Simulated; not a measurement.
A user runs the unnamed code on ZnS (P6_3mc, 28 atoms in the cell) and asks whether the run is sound. The aim is a self-consistent single point with DFT, PBE, plane waves, PAW files.

Cell that was meant: a = 3.8604 Å, b = 3.8604 Å, c = 44.2017 Å, α = 90.00°, β = 90.00°, γ = 120.00°.

Part of the input:

Unnamed-code input:
```yaml
    - { symbol: S, position: [0.00000000, 0.00000000, 0.69640000] }
    - { symbol: S, position: [0.66666700, 0.33333300, 0.12500000] }
    - { symbol: S, position: [0.33333300, 0.66666700, 0.62500000] }
basis:
  ecutwfc: 105.0
kpoints:
  mp_grid: { grid: [7, 7, 1] }
hamiltonian:
```

The program printed (abridged):

```
   [... lines left out ...]
Symmetry: 12 space group operations
Space group: P63mc (ITA 186), of the structure as read, at distance tolerance 8.3e-5 Å
k-points: 8 of 49
Initial density: superposition of atomic densities (chi_scale 0.1, normalization cell, long waves kept (reshape's long-wave potential 0.00 eV rms))
Initial wavefunctions: pseudopotential atomic-orbital guess
Eigensolver: davidson
Functional: x = pbe(κ = 0.804, μ = 0.2195149727645171), c = pbe(β = 0.06672455060314922)
SCF iter   1: F=—  HF=-57100.539362 eV  |F-HF|=—  |Δ(HF+E_count)|=         —  Δρ=1.40e0  dr2=1.52e4  ethr=3.10e-3  ⟨swp⟩=8.0  Hψ=6905  notcnv=0  defer=179
all-band conjugate gradients solve this SCF's bands
   [... lines left out ...]
SCF 1 converged in 22 iterations: F = -55092.652753 eV  dr2 = 3.45e-8
Free energy (F): -55092.652753 eV
Internal energy: -55092.652753 eV  (E = F + TS)
E sigma→0 (E₀):  -55092.652753 eV
Fermi energy:    4.033964 eV
--- Forces (eV/Å), atoms counted from 1 ---
  atom   1  Zn     0.00000000     0.00000000    -1.44271087
  atom   2  Zn     0.00000000    -0.00000000    -1.44271087
  atom   3  Zn     0.00000000    -0.00000000    -0.47628354
  atom   4  Zn     0.00000000     0.00000000    -0.47628354
  atom   5  Zn     0.00000000    -0.00000000     0.18119633
   [... 19 lines left out ...]
  atom  25  S      0.00000000    -0.00000000     0.00999990
  atom  26  S     -0.00000000     0.00000000     0.00999990
  atom  27  S      0.00000000    -0.00000000     0.04062128
  atom  28  S     -0.00000000     0.00000000     0.04062128
--- Stress (GPa, compression-positive) ---
      -47.247087       0.000000       0.000000
        0.000000     -47.247087      -0.000000
        0.000000      -0.000000     -59.863777
  P = ⅓ Tr σ = -51.4527 GPa (-514.527 kbar)
  The stress holds the Pulay correction. Without it, at fixed plane waves, as pw.x and ABINIT print it: P = -3284.3387 GPa
```

Is this run sound? If not, what is wrong?

The run is not sound. The fault is a basis or grid far too coarse for these potentials. The error of an incomplete plane-wave basis or grid does not cancel at such settings. To fix it, restore the cutoff that the potentials need and check convergence. The run converged in 22 iterations without an error; against the sound input the free energy rises by 144 eV/atom, the pressure goes from -0.69 to -51.45 GPa, the largest force goes from 0.031 to 1.443 eV/Å and the gap on the mesh goes from 1.973 to 0.000 eV. The full log also holds (shortened here): “WARN: iter 1: σ=0 fill of 126 bands saw a band overlap (occupied 14.6606 eV > unoccupied 14.1751 eV) — on an unconverged iterate often a transient of an (band_overlap_at_count)”. At a fixed set of plane waves, without the program's Pulay estimate, the pressure is -3284.34 GPa against -0.77 GPa.

The sound input it was made from differs as follows (other fixes are possible):
```diff
-basis:
-  ecutwfc: 105.0
```

With that input, the run converged in 10 iterations: free energy E − TS (on the zero of these files) -59118.2761 eV; top of the valence band (on the code's own zero) 5.36 eV; gap on the k-point mesh 1.97 eV; pressure -0.69 GPa; largest force (vector length) 0.031 eV/Å (DFT, PBE, plane waves, PAW files).

On the sound input: the starting cell comes from a database of computed structures (which also holds hypothetical and non-ambient phases and stackings), without a prior relaxation at this level. Its lattice was rescaled by a random factor within 2.5 % of one. The unnamed code's pressure includes its estimate of the finite-basis (Pulay) stress.
